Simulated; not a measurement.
**A computed series for Ga2O3: response to strain**

Take Ga₂O₃ in the corundum structure (space group R-3c, No. 167; a = 5.0577 Å, c = 13.6230 Å (hexagonal axes)) as the base.

Strains are applied to the cell and any free atomic positions relax.

The values are results of PBE, no SOC, not measurements.

```
change                    width of the top valence band   electron mass  shortest interatomic distance
------------------------  -----------------------------  --------------  -----------------------------
base                                            0.43 eV  0.21 mₑ (at Γ)                        1.952 Å
isotropic strain −3.00 %                        0.46 eV  0.26 mₑ (at Γ)                        1.893 Å
isotropic strain −2.25 %                        0.46 eV  0.24 mₑ (at Γ)                        1.908 Å
isotropic strain −1.50 %                        0.45 eV  0.23 mₑ (at Γ)                        1.923 Å
isotropic strain −0.75 %                        0.44 eV  0.22 mₑ (at Γ)                        1.937 Å
```

The levels and masses belong to the bands next to the band gap. Effective masses come from finite differences of ±0.01 Å⁻¹. No phonon test of stability was made.
